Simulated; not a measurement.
**Generalised stacking-fault line: ZrN (rock salt), {111} plane, cut in the gap of 1.33 Å between N and Zr layers, slip along 1/2<110>**

Method: PBE (plane waves to 420 eV, PAW).

One fault in a tilted periodic cell of 12 layers (15.918 Å high, held); atoms relax along the normal alone, which with the held height raises the peaks somewhat. Slip vector 3.249 Å long. k-points: Γ-centred 14×14×3 mesh; occupations: Fermi-Dirac, 0.10 eV; spin polarisation not allowed. Scalar-relativistic, no spin-orbit coupling.

```
fraction of slip | γ (mJ/m²)
    0.000 |  0
    0.083 | ##### 342
    0.167 | ############## 1072
    0.250 | ###################### 1685
    0.333 | ########################### 2038
    0.417 | ############################# 2202
    0.500 | ############################## 2248
    0.583 | ############################# 2202
    0.667 | ########################### 2038
    0.750 | ####################### 1686
    0.833 | ############## 1076
    0.917 | ##### 345
```

- highest fault energy on the line: 2250 mJ/m² at 0.50 of the slip
- inner minima (faults that can rest on this line): none on the points computed
- steepest rise (ideal shear stress of rigid slip, from neighbouring points): 27 GPa
- pressure of the held cell at the peak: 6.94 GPa
